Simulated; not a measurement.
What biaxial strain −1.89 %, plane normal [001], relaxed out of plane does to MgO

The reference is MgO in the rock salt structure (space group Fm-3m, No. 225; a = 4.2076 Å). Axes: x, y, z lie along the cube axes.

Now apply this change: biaxial strain −1.89 %, plane normal [001], relaxed out of plane (Cartesian); in-plane vectors clamped, the third vector and the atoms free.

Level of theory: plane-wave PAW DFT at the r2SCAN level (unnamed code 500 eV), spin-orbit coupling left out, earlier PAW set. Γ-centred 13×13×13 mesh, Fermi–Dirac width 0.05 eV.

The volume per atom drops by 0.24 Å³ to 9.07 Å³ and the space group changes from Fm-3m (No. 225) to I4/mmm (No. 139). The shortest interatomic distance drops by 0.040 Å to 2.064 Å and the energy increases by 7.8 meV/atom. The band gap grows by 0.22 eV, from 5.68 eV to 5.90 eV and the gap character remains direct at Γ. The electron mass (principal values) goes from 0.36 mₑ (at Γ) to 0.35, 0.38, 0.38 mₑ (at Γ) and the hole mass (principal values) is 0.40, 2.1, 2.1 mₑ (at Γ). The valence-band top at Γ (three highest levels, from the VBM) goes from 0.00, 0.00, 0.00 eV to 0.00, -0.06, -0.06 eV and the out-of-plane strain is +1.22 %. The ratio −ε⊥/ε∥ is 0.64 and the mean in-plane stress (compression positive) is +7.4 GPa.

Effective masses come from finite differences of ±0.01 Å⁻¹. One number stands for values within 4 % of each other. No phonon test of stability was made. Labels are those of the standard path for the cell's own space group.
